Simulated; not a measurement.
# A computed series for CdTe: response to strain

Take CdTe in the zinc blende structure (space group F-43m, No. 216; a = 6.409 Å) as the base. Axes: x, y, z lie along the cube axes.

Strains are applied to the cell and any free atomic positions relax; under biaxial strain the out-of-plane vector relaxes too.

All numbers come from LDA (plane waves to 420 eV, PAW, scalar-relativistic without spin-orbit coupling).

Candidates:
(a) biaxial strain +0.83 %, plane normal [111], relaxed out of plane
(b) biaxial strain −1.67 %, plane normal [111], relaxed out of plane
(c) biaxial strain −2.08 %, plane normal [111], relaxed out of plane
(d) biaxial strain −0.83 %, plane normal [111], relaxed out of plane

Order them by out-of-plane strain, lowest first.

(a) biaxial strain +0.83 %, plane normal [111], relaxed out of plane (-0.70 %), (d) biaxial strain −0.83 %, plane normal [111], relaxed out of plane (+0.71 %), (b) biaxial strain −1.67 %, plane normal [111], relaxed out of plane (+1.44 %), (c) biaxial strain −2.08 %, plane normal [111], relaxed out of plane (+1.81 %)

No phonon test of stability was made.

The program is a quantum-chemistry and plane-wave code.
